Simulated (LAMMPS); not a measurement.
Atomistic model of a symmetric tilt boundary about [111] in Al (fcc), boundary plane (7 4 -11) of one grain on (4 7 -11) of the other.

Computed with classical force field (static), pair style eam/alloy, file NiAlH_jea.eam.alloy; code LAMMPS.

* **boundary energy (lowest found)**: 0.225 J/m²
* **excess volume**: 0.52 Å
* **Σ**: 31
* **rotation about the axis**: 17.90 °
* **disorientation (full cubic symmetry)**: 17.90 °
* **largest excess energy of an atom**: 0.075 eV
* **lattice constant at 0 K**: 4.050 Å
* **cost**: very roughly 80 core-seconds

Potential: file NiAlH_jea.eam.alloy of the LAMMPS distribution; its header cites Moody and Baskes, Modell Sim Mater Sci Eng, 3, 289-307 (1995).

Caution: the potential EAM-type NiAlH_jea.eam.alloy is made for Ni, Ni3Al and hydrogen in them.
